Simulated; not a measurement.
Model: beta-cristobalite SiO2(100) with geminal silanols, 2x2 cell, lowest Si atoms H-capped and held; cell 10.3 x 10.3 Å; in-plane lattice constant set by hand; about 5 Å thick over its heavy atoms, 20 atoms held. The numbers are results of PBE-D3(BJ) (plane waves to 420 eV, PAW), not measurements. Sampling: 1x1x1 k points. The slab states were run without spin polarisation. A thicker slab, a larger cell or a denser mesh can move such energies by a tenth of an eV or more. Energies are static: no zero-point or thermal part. Relaxed states are local minima reached from one prepared geometry each.

One Si2Cl6 a cell is brought to beta-cristobalite SiO2(100) with geminal silanols. Relaxed result near the molecule:

```
atom    x (Å)  y (Å)   z (Å)
------  -----  -----  ------
H(41)   1.349  4.624   7.392
O(44)   4.099  0.702   6.802
H(49)   6.466  4.562   7.356
Si(a0)  4.283  4.666  10.128
Si(a1)  4.410  3.743  12.273
Cl(a2)  6.201  2.770  12.466
Cl(a3)  4.288  5.235  13.669
Cl(a4)  2.871  2.419  12.540
Cl(a5)  4.477  3.155   8.761
Cl(a6)  5.788  6.035   9.907
Cl(a7)  2.455  5.573   9.918
```

Problem. What is the adsorption energy against the free Si2Cl6 and the slab before, and how much of it is dispersion?

Solution. -0.36 eV (negative: bound); the D3 term gives -0.33 eV of it. Its closest contact to the surface is Cl(a5) to H(49) at 2.81 Å; no covalent or hydrogen bond holds it, so it is physisorbed.

The cristobalite slab is an idealised model of a hydroxylated silica surface, not a relaxed bulk phase.
